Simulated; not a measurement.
The parent structure is MoS₂ in the 3R-MoS2 type structure (space group R3m, No. 160; a = 3.116 Å, c = 17.358 Å (hexagonal axes); layered, stacked along the Cartesian z axis).

Modification: every Mo is replaced by W; the structure is relaxed again.

Levels (PAW, earlier PAW set): PBEsol-D3(BJ) (420 eV, no spin-orbit coupling); r2SCAN (500 eV, no spin-orbit coupling); HSE06 (420 eV, without spin-orbit coupling); PBEsol+SOC (420 eV, noncollinear with spin-orbit coupling); HSE06+SOC (420 eV, spin-orbit coupling included).

One geometry, relaxed with PBEsol-D3(BJ), under each level:

```json
[
 {"level": "PBEsol-D3(BJ)", "band gap": "0.67 eV", "lowest conduction level above the VBM at special points": "S₂ 1.15 eV; S₀ 1.15 eV; H₀ 1.19 eV; H₂ 1.19 eV", "electron mass": "0.37 mₑ along c, 0.52 mₑ across (off the special points)", "hole mass": "0.92 mₑ along k, 0.44 mₑ across (at T)"},
 {"level": "r2SCAN", "band gap": "0.82 eV", "lowest conduction level above the VBM at special points": "S₂ 1.25 eV; S₀ 1.25 eV; H₀ 1.29 eV; H₂ 1.29 eV", "electron mass": "0.38 mₑ along c, 0.53 mₑ across (off the special points)", "hole mass": "0.82 mₑ along k, 0.43 mₑ across (at T)"},
 {"level": "HSE06", "band gap": "1.20 eV", "lowest conduction level above the VBM at special points": "S₂ 1.61 eV; S₀ 1.61 eV; H₀ 1.66 eV; Γ 2.67 eV", "electron mass": "–", "hole mass": "–"},
 {"level": "PBEsol+SOC", "band gap": "0.55 eV", "lowest conduction level above the VBM at special points": "S₂ 1.08 eV; S₀ 1.08 eV; H₀ 1.11 eV; H₂ 1.11 eV", "electron mass": "–", "hole mass": "0.90 mₑ along k, 0.44 mₑ across (at T)"},
 {"level": "HSE06+SOC", "band gap": "1.06 eV", "lowest conduction level above the VBM at special points": "S₂ 1.56 eV; S₀ 1.56 eV; H₀ 1.59 eV; Γ 2.56 eV", "electron mass": "–", "hole mass": "–"}
]
```

Single points use the geometry relaxed with PBEsol-D3(BJ). HSE06 was sampled on its mesh, a few special points and the semilocal edge points, so its gap is an upper bound. The spin-orbit shifts are approximate. With W present, leaving out spin-orbit coupling can change the band edges. Masses are band curvatures over ±0.01 Å⁻¹ around the edge. Along k means along the line from Γ to the band edge. No phonon test of stability was made.
